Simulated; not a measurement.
Start from BaTe in the rock salt structure (space group Fm-3m, No. 225; a = 6.9414 Å). Axes: x, y, z lie along the cube axes.

Method: PBEsol, no SOC.

Strains are applied to the cell and any free atomic positions relax; under biaxial strain the out-of-plane vector relaxes too.

One change was made to it. Results:

The band gap shrinks by 0.01 eV (1.46 eV → 1.45 eV); the energy stays essentially unchanged.

Q: Which of these changes matches the shifts?
A. biaxial strain −1.67 %, plane normal [111], relaxed out of plane
B. biaxial strain +2.50 %, plane normal [111], relaxed out of plane
C. biaxial strain +0.42 %, plane normal [111], relaxed out of plane
D. biaxial strain +2.08 %, plane normal [111], relaxed out of plane

A: C, biaxial strain +0.42 %, plane normal [111], relaxed out of plane. For comparison, the band gap in the other runs: biaxial strain +2.08 %, plane normal [111], relaxed out of plane gives 1.41 eV; biaxial strain +2.50 %, plane normal [111], relaxed out of plane gives 1.39 eV; biaxial strain −1.67 %, plane normal [111], relaxed out of plane gives 1.38 eV.

With Te present, leaving out spin-orbit coupling can change the band edges. No phonon test of stability was made.
